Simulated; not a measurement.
**LaNiO3 in the cubic perovskite structure (space group Pm-3m, No. 221; non-magnetic; a cell from a computed database, its experimental status unchecked)**

```
LaNiO3
1.0
    3.78087     0.00000     0.00000
    0.00000     3.78087     0.00000
    0.00000     0.00000     3.78087
La Ni O
1 1 3
Cartesian
  1.89043   1.89043   1.89043
  0.00000   0.00000   0.00000
  1.89043   0.00000   0.00000
  0.00000   1.89043   0.00000
  0.00000   0.00000   1.89043
```

Computed with DFT with PBEsol, PAW potentials and a 420 eV plane-wave cutoff, spin-orbit coupling left out. k-mesh 12×12×12 (Γ-centred); smearing 0.05 eV (Fermi–Dirac).

- Volume per atom: 10.81 Å³
- Density: 7.55 g/cm³
- Band gap: zero
- Total energy: -2730.456 eV/atom (σ→0; compares only within this code and set-up)

Stability against distortions was not tested. Starting moments died away, wholly or in part, for the base; another magnetic solution may exist. No Hubbard U is applied and the magnetic state is the run's own (LaNiO3 non-magnetic); other magnetic orders, which need larger cells, were not tried and can change the gap. The final runs are not spin-polarised. An odd electron count without spin: LaNiO3. Many cubic perovskites are stable only at high temperature; tilts and polar distortions were not tested.
